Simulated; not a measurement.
# SrTe: response to strain

Base system: SrTe in the rock salt structure (space group Fm-3m, No. 225; a = 6.719 Å).

Strains are applied to the cell and any free atomic positions relax.

Calculations: PBE, no spin-orbit coupling.

Notes on the quantities. energy relative to the base: free energy F.

```json
[
 {"isotropic strain (%)": "-2", "energy relative to the base (meV/atom)": "14.6"},
 {"isotropic strain (%)": "-1", "energy relative to the base (meV/atom)": "3.5"},
 {"isotropic strain (%)": "-0.5", "energy relative to the base (meV/atom)": "0.8"},
 {"isotropic strain (%)": "0", "energy relative to the base (meV/atom)": "0.0"},
 {"isotropic strain (%)": "1", "energy relative to the base (meV/atom)": "3.4"},
 {"isotropic strain (%)": "1.5", "energy relative to the base (meV/atom)": "?"},
 {"isotropic strain (%)": "2", "energy relative to the base (meV/atom)": "13.0"},
 {"isotropic strain (%)": "2.5", "energy relative to the base (meV/atom)": "20.0"},
 {"isotropic strain (%)": "3", "energy relative to the base (meV/atom)": "28.4"}
]
```

Q: Fit ΔE = Aε² + Bε³ (ε in %) to the rows shown and predict the withheld row.

A: Least squares on the printed values gives A = 3.45 and B = -0.099 meV/atom (largest residual 0.1 meV/atom); this predicts 7.4 meV/atom, and the run gives 7.5 meV/atom, in agreement.

Whether these cells are dynamically stable was not tested.
